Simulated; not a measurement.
Start from ZnS in the zinc blende structure (space group F-43m, No. 216; a = 5.4435 Å). Axes: x, y, z lie along the cube axes.

The values are results of DFT with PBE, PAW potentials and a 420 eV plane-wave cutoff, no SOC, earlier PAW set, not measurements.

Strains are applied to the cell and any free atomic positions relax; under biaxial strain the out-of-plane vector relaxes too.

One change was made to it. Results:

```json
[
 {"quantity": "valence-band top at Γ (three highest levels, from the VBM)", "base": "0.00, 0.00, 0.00 eV", "after": "0.00, -0.20, -0.20 eV"},
 {"quantity": "pressure (mean of the normal stresses, compression positive)", "base": "0.01 GPa", "after": "-1.65 GPa"},
 {"quantity": "electron mass", "base": "0.17 mₑ (at Γ)", "after": "0.16 mₑ (at Γ)"},
 {"quantity": "band gap", "base": "2.01 eV", "after": "1.77 eV"}
]
```

What was done to the base?
(A) tensor shear ε_xy = +0.46 %
(B) uniaxial strain ε_yy = +2.46 %
(C) biaxial strain +3.05 %, plane normal [001], relaxed out of plane

C, biaxial strain +3.05 %, plane normal [001], relaxed out of plane. For comparison, the band gap in the other runs: uniaxial strain ε_yy = +2.46 % gives 1.88 eV; tensor shear ε_xy = +0.46 % gives 1.99 eV.

Masses are band curvatures over ±0.01 Å⁻¹ around the edge. No phonon test of stability was made.
